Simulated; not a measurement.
# (ZnS)2/(ZnSe)16 zinc blende (110) superlattice on ZnSe

A (110) superlattice of 2 layers of ZnS and 16 of ZnSe (both in the zinc blende type), in-plane lattice that of ZnSe; the cell holds Zn18S2Se16.

All values below come from PBE (plane waves to 420 eV, PAW). Spin–orbit coupling is left out; PBE gaps are too small against experiment. Its k-point mesh 6×4×1, Fermi–Dirac width 0.01 eV.

- period: 36.15 Å
- in-plane lattice vector: 4.054 Å
- strain of bulk ZnS held on this lattice, in plane and along the normal: +5.32 %, then -3.03 %
- PBE gap of the superlattice over the mesh and listed points off it: 1.16 eV

```xyz
36
Lattice="4.0540 0.0000 0.0000 0.0000 5.7322 0.0000 0.0000 0.0000 36.1489" Properties=species:S:1:pos:R:3 pbc="T T T"
Zn     0.0000     0.0969     0.0279
S      2.0270     1.4382    -0.0063
Zn     2.0270     2.9630     1.8256
S      0.0000     4.3043     1.8598
Zn     0.0000    -0.0241     3.7724
Se     2.0270     1.4351     3.7978
Zn     2.0270     2.8549     5.8332
Se     0.0000     4.2941     5.8196
Zn     0.0000    -0.0079     7.8490
Se     2.0270     1.4249     7.8578
Zn     2.0270     2.8606     9.8822
Se     0.0000     4.2935     9.8787
Zn     0.0000    -0.0054    11.9059
Se     2.0270     1.4277    11.9082
Zn     2.0270     2.8615    13.9344
Se     0.0000     4.2945    13.9335
Zn     0.0000    -0.0043    15.9604
Se     2.0270     1.4287    15.9612
Zn     2.0270     2.8620    17.9880
Se     0.0000     4.2951    17.9875
Zn     0.0000    -0.0041    20.0145
Se     2.0270     1.4290    20.0149
Zn     2.0270     2.8617    22.0420
Se     0.0000     4.2948    22.0412
Zn     0.0000    -0.0046    24.0680
Se     2.0270     1.4284    24.0689
Zn     2.0270     2.8607    26.0965
Se     0.0000     4.2937    26.0942
Zn     0.0000    -0.0055    28.1202
Se     2.0270     1.4274    28.1238
Zn     2.0270     2.8582    30.1534
Se     0.0000     4.2910    30.1446
Zn     0.0000    -0.0112    32.1692
Se     2.0270     1.4280    32.1828
Zn     2.0270     2.8420    34.2301
Se     0.0000     4.3012    34.2047
```
